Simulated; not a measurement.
# Point defect Hf on the Ga site (Hf_Ga) in spinel ZnGa2O4

These are PBE, PAW (plane waves to 420 eV) values and carry that method's errors. A 1×1×1 supercell of 56 sites was used; the energies come from a 2×2×2 Γ-centred sampling of its zone. Site at the start: the Ga site. Energies of charged states are corrected for periodic images (point charge plus alignment at distant sites). Dielectric constants: PBE linear response of the host. A cell of this size leaves errors of a few tenths of an eV.  Spin–orbit coupling is left out, which matters for these heavy elements. Each state is the lowest found from its start.

```
charge         moment (μB)  point group  largest move off a lattice site (Å)  image correction with alignment (eV)
------  ------------------  -----------  -----------------------------------  ------------------------------------
+1      not spin-polarised          D3d                                 0.07                                  0.64
0*                quenched          D3d                                 0.07                                     –
−1*     not spin-polarised            –                                 0.07                                     –
```

* At this level the carrier isn't localised at the defect: at charge 0 electrons occupy the conduction band; at charge −1 electrons occupy the conduction band. Such a state is shallow or no state of the defect, and this cell gives it no level.

Point groups are those of the whole cell at tolerances of 0.03 and 0.1 Å ("near" where only the looser one holds); none is given for unsettled states.

Starting moments that weren't kept: charge 0 began with 1 μB and ended with 0.0.

Flagged in the runs: a doubtful potential alignment, a host whose relaxation on this sampling wasn't shown to rest.

All states together cost around 40 core-minutes (rough).
